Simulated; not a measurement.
Consider O vacancy in spinel MgAl2O4, charge state +2. The step: a nearby O atom hops onto the vacant site; the atom moves 2.30 Å along (0.20, -0.20, 0.00) of the unit cell; the moving atom starts with neighbours 2 Al at 1.89, Al at 1.99; Mg at 2.03 Å and ends with 2 Al at 1.89, Al at 1.99; Mg at 2.03 Å. DFT values are from the program (plane-wave PAW, 420 eV unless said) in a cell of 56 host sites, spin-restricted, static, with no finite-size correction. The charge state is imposed; whether it is stable for some Fermi level was not computed. Forms of the defect that were not tried may lie lower. For the PBE band: the program found a first-order saddle point.

| Level | Forward barrier (eV) | Cost of the band or of the saddle's single point |
|---|---|---|
| CHGNet universal potential (has no charge state), its own band | 1.66 | - |
| PBE, the Γ point alone, band relaxed | 1.61 | roughly 4 core-minutes |
| PBE, a 2×2×2 k-point mesh shifted by half a step, same geometries | 1.64 | very roughly 30 core-seconds |
| r2SCAN at 500 eV, the Γ point alone, same geometries | ___ | roughly 18 core-seconds |

Question: Fill in the missing entries.

Answer: 
- r2SCAN at 500 eV, the Γ point alone, same geometries, Forward barrier (eV): 1.60

The program is an electronic-structure code.
